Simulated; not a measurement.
The parent structure is PbTe in the rock salt structure (space group Fm-3m, No. 225).

```
CELL_PARAMETERS angstrom
      0.00000     3.28473     3.28473
      3.28473     0.00000     3.28473
      3.28473     3.28473     0.00000
ATOMIC_POSITIONS crystal
  Te 0.50000 0.50000 0.50000
  Pb 0.00000 0.00000 0.00000
```

Cartesian axes are those of the cell as printed.

All numbers come from PBE, PAW, 420 eV (no SOC).

The change: tensor shear ε_xy = +1.71 % (engineering shear γ = 0.0342), atoms relaxed at fixed cell.

Problem. Predict the stress tensor and what it implies for the stiffness.

Solution. Stress of the strained cell less that of the base (GPa, compression positive):
```
   0.01   -0.49    0.00
  -0.49    0.01    0.00
   0.00    0.00   -0.01
```

Then −Δσ/γ with γ = 2ε = 0.0342 gives secant stiffness values (nonlinear terms included at this strain): C66 ≈ 14 GPa.

No phonon test of stability was made.
